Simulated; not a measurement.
Consider a 40-atom cell of (Sr,Ba)TiO3 started in the perovskite structure, site fractions Sr 0.625, Ba 0.375, short-range order +0.11 in the first shell of the mixed sites (0 is random, a negative value favours unlike neighbours), space group P1 at the end. Its start:

```
Ba3Sr5Ti8O24
1.0
    7.98005    -0.00600     0.00612
   -0.00599     7.98801    -0.00764
    0.00612    -0.00765     7.99607
Sr Ba Ti O
5 3 8 24
Direct
  0.00306   0.99320   0.00678
  0.00276   0.99372   0.50640
  0.00293   0.49248   0.00560
  0.00310   0.49211   0.50685
  0.50540   0.99259   0.00651
  0.50153   0.99619   0.50293
  0.50158   0.49570   0.00227
  0.50122   0.49594   0.50262
  0.25094   0.23970   0.25552
  0.25066   0.24000   0.75861
  0.25042   0.74239   0.25688
  0.25106   0.74313   0.75961
  0.75873   0.24165   0.25527
  0.75797   0.24106   0.75800
  0.75914   0.74362   0.25585
  0.75891   0.74376   0.75820
  0.23839   0.25009   0.99379
  0.23722   0.25154   0.49275
  0.23969   0.75633   0.99376
  0.23642   0.75295   0.49271
  0.75101   0.25019   0.99365
  0.75317   0.25174   0.49239
  0.74928   0.75659   0.99349
  0.75348   0.75418   0.49245
  0.23903   0.00385   0.24292
  0.23733   0.00424   0.74696
  0.23711   0.50478   0.24454
  0.23738   0.50535   0.74755
  0.74925   0.00426   0.24086
  0.75088   0.00453   0.74753
  0.75303   0.50483   0.24397
  0.75278   0.50522   0.74585
  0.99447   0.25211   0.24169
  0.99435   0.25382   0.74439
  0.99426   0.75588   0.24099
  0.99410   0.75554   0.74573
  0.49207   0.24789   0.24238
  0.49252   0.24901   0.74849
  0.49186   0.75573   0.24256
  0.49183   0.75545   0.74994
```

Method: PBE (plane waves to 420 eV, PAW). Scalar-relativistic, without spin–orbit coupling; the runs are not spin-polarised; PBE gaps are too small against experiment. Its k-point mesh 3×3×3, Fermi–Dirac width 0.01 eV.

Task: Predict the alloy's volume, bond lengths and gap.

Result: volume per atom: 12.71 Å³
O–Sr bonds: 2.807 Å on average, from 2.662 to 3.010 (60)
O–Ti bonds: 2.001 Å on average, from 1.860 to 2.168 (48)
Sr–Ti bonds: 3.442 Å on average, from 3.407 to 3.497 (40)
Ba–O bonds: 2.855 Å on average, from 2.754 to 2.959 (36)
PBE gap over the mesh and listed points off it: 2.38 eV
